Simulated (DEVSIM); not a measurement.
System: Ru/ZrO2/p-Ge capacitor, at 300 K.

```tsv
layer (left to right)	material	thickness (nm)	Na (cm⁻³)
1	ZrO2	5.50	-
2	Ge	380	2.4e18
```

Metal gate on the left, work function 4.7 eV. Fixed charge at the semiconductor interface -6.6e11 cm⁻² (in units of +e); no interface traps.

The device is made up for the run: typed textbook-type constants, with dimensions and the other settings drawn at random. Values at 300 K.

```
parameter      ZrO2       Ge
-------------  ----  -------
gap (eV)        5.7    0.664
affinity (eV)   2.6        4
permittivity     25       16
Nc (cm⁻³)         -  1.04e19
Nv (cm⁻³)         -     6e18
```

Simulated with DEVSIM: 1D Poisson equation in equilibrium, Boltzmann statistics, complete ionisation; no quantum confinement or tunnelling. Metal contacts follow the ideal Schottky-Mott rule: no Fermi-level pinning, no interface dipoles.

The substrate doping was swept, all else fixed.

| substrate doping (cm^-3) | minimum of the low-frequency capacitance (μF/cm²) | threshold voltage (band bending 2φF) (V) | flat-band voltage (V) |
|---|---|---|---|
| 1.2e17 | 0.199 | 0.65 | 0.16 |
| 2.4e17 | 0.262 | 0.69 | 0.15 |
| 4.8e17 | 0.348 | 0.73 | 0.13 |
| 1.2e18 | 0.496 | 0.81 | 0.10 |
| 2.4e18 | 0.651 | 0.89 | 0.09 |

From the first row to the last the minimum of the low-frequency capacitance goes from 0.199 to 0.651. From the first row to the last the threshold voltage (band bending 2φF) goes from 0.65 to 0.89.
